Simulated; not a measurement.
Structures of equal composition on the (111)B surface of zinc-blende InP (P plane on top): 2x2 Al adatom at H3; 2x2 Al adatom at T4. The slabs share one bottom face, and each structure is named by its start. These are constructed structures in small cells; real faces may alloy, dewet or reconstruct in larger ones, and not all known structures of the face are among them. Slabs of about 15 Å with all that they carry, Fermi-Dirac smearing of 0.025 eV. Bottom of the slabs: H caps. Relaxed from the named starts with such symmetry as they have, on meshes of like density; energies extrapolated to zero smearing; no spin-orbit coupling, no U. Spin-polarised runs, if any, are marked in brackets, and their order is one that fits the cell; the others ran without spin.

Host crystal: zinc-blende InP, with a band gap (PBE, scalar-relativistic without spin-orbit coupling).

Method: r2SCAN, at the PBE geometry (plane waves to 500 eV, PAW).

### Question
Rank these by energy per 1x1 cell (lowest first), as r2SCAN, at the PBE geometry gives it.

### Answer
2x2 Al adatom at H3 (0.000 eV, gap 0.24 eV on the mesh), 2x2 Al adatom at T4 (0.095 eV, gap 0.83 eV on the mesh)
